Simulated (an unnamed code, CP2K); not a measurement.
A CP2K input for a self-consistent single point of Lu2Ga3Cu (P1, 6 atoms in the cell) (DFT LDA (Pade form), GPW, DZVP-MOLOPT-SR-GTH basis, GTH-PADE potentials (GTH_POTENTIALS)):

```
&GLOBAL
  PROJECT calc
  RUN_TYPE ENERGY_FORCE
  PRINT_LEVEL LOW
&END GLOBAL
&FORCE_EVAL
  METHOD Quickstep
  STRESS_TENSOR ANALYTICAL
  &DFT
    BASIS_SET_FILE_NAME BASIS_MOLOPT
    BASIS_SET_FILE_NAME BASIS_MOLOPT_UCL
    POTENTIAL_FILE_NAME GTH_POTENTIALS
    &QS
      METHOD GPW
      EPS_DEFAULT 1E-10
    &END QS
    &MGRID
      CUTOFF 600
      REL_CUTOFF 40
      NGRIDS 5
    &END MGRID
    &SCF
      SCF_GUESS ATOMIC
      EPS_SCF 1E-7
      MAX_SCF 100
      ADDED_MOS 17
      &DIAGONALIZATION
        ALGORITHM STANDARD
      &END DIAGONALIZATION
      &MIXING
        METHOD BROYDEN_MIXING
        ALPHA 0.2
        NBUFFER 12
      &END MIXING
      &SMEAR ON
        METHOD GAUSSIAN
        SIGMA [eV] 0.136
      &END SMEAR
    &END SCF
    &KPOINTS
      SCHEME MONKHORST-PACK 6 6 3
      GAMMA_CENTERED T
    &END KPOINTS
    &XC
      &XC_FUNCTIONAL PADE
      &END XC_FUNCTIONAL
    &END XC
    &PRINT
      &MO
        EIGENVALUES T
        OCCUPATION_NUMBERS T
        NDIGITS 8
        FILENAME mo
        &EACH
          QS_SCF 0
        &END EACH
        ADD_LAST NUMERIC
      &END MO
      &MULLIKEN OFF
      &END MULLIKEN
    &END PRINT
  &END DFT
  &SUBSYS
    &CELL
      A 4.28198000 0.00000000 0.00000000
      B -2.14099000 3.70830300 0.00000000
      C 0.00000000 0.00000000 6.97997000
      PERIODIC XYZ
    &END CELL
    &COORD
      SCALED
      Lu       0.67438800     0.34597100     0.73139100
      Lu       0.67322300     0.34019300     0.25799300
      Ga       0.01702700     0.02099400     0.48006800
      Ga      -0.01752400    -0.01202600     0.04701600
      Ga       0.31228900     0.63459500     0.95182400
      Cu       0.34059800     0.67027300     0.53169900
    &END COORD
    &KIND Lu
      BASIS_SET DZVP-MOLOPT-SR-GTH-q25
      POTENTIAL GTH-PADE-q25
    &END KIND
    &KIND Ga
      BASIS_SET DZVP-MOLOPT-SR-GTH-q13
      POTENTIAL GTH-PADE-q13
    &END KIND
    &KIND Cu
      BASIS_SET DZVP-MOLOPT-SR-GTH-q11
      POTENTIAL GTH-PADE-q11
    &END KIND
  &END SUBSYS
  &PRINT
    &FORCES ON
    &END FORCES
    &STRESS_TENSOR ON
    &END STRESS_TENSOR
  &END PRINT
&END FORCE_EVAL
```

Q: Give the unnamed-code input for the same structure, mesh, smearing and functional.

A: One input that does it (others would too):

Unnamed-code input:
```yaml
crystal:
  lattice:
    - [4.281980, 0.000000, 0.000000]
    - [-2.140990, 3.708303, 0.000000]
    - [0.000000, 0.000000, 6.979970]
  atoms:
    - { symbol: Lu, position_ang: [2.146995, 1.282965, 5.105087] }
    - { symbol: Lu, position_ang: [2.154378, 1.261539, 1.800783] }
    - { symbol: Ga, position_ang: [0.027961, 0.077852, 3.350860] }
    - { symbol: Ga, position_ang: [-0.049290, -0.044596, 0.328170] }
    - { symbol: Ga, position_ang: [-0.021446, 2.353271, 6.643703] }
    - { symbol: Cu, position_ang: [0.023386, 2.485575, 3.711243] }
kpoints:
  mp_grid:
    grid: [6, 6, 3]
hamiltonian:
  xc: lda
  pseudopotentials:
    paw: { folder: ./paw }
    kind: paw
scf:
  occupations:
    method: gaussian
    width: 0.136 eV
output:
  forces: true
  eigenvalues: true
  stress: true
```

Basis, cutoffs, solver keys and any potentials are the target program's own. This input uses DFT, LDA (PW92), plane waves, PAW files made with PBE. LDA parametrisations can differ slightly between programs.

The starting cell comes from a database of computed structures (which also holds hypothetical and non-ambient phases and stackings), without a prior relaxation at this level. For this run, on top of that: atoms moved at random.
